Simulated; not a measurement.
Base system: ZnS in the rock salt structure (space group Fm-3m, No. 225; a = 5.018 Å; a hypothetical phase, not in the database extracts checked; relaxed with 0.1 eV smearing). Axes: x, y, z lie along the cube axes.

Computed with PBEsol, PAW, 420 eV (no spin-orbit coupling).

Modification: a pure shear with ε_yz = ε_zy = -0.0209; the atoms relax in the strained cell.

**Question.** Predict the stress tensor and what it implies for the stiffness.

**Answer.** Stress of the strained cell less that of the base (GPa, compression positive):
```
    0.0     0.0     0.0
    0.0     0.1     2.3
    0.0     2.3     0.1
```

Then −Δσ/γ with γ = 2ε = -0.0418 gives secant stiffness values (nonlinear terms included at this strain): C44 ≈ 55 GPa.

As a check, the harmonic strain energy −½ V₀ Δσ:ε is 4.7 meV/atom; the computed energy rise is 4.7 meV/atom.

No phonon test of stability was made. All final runs are without spin polarisation.
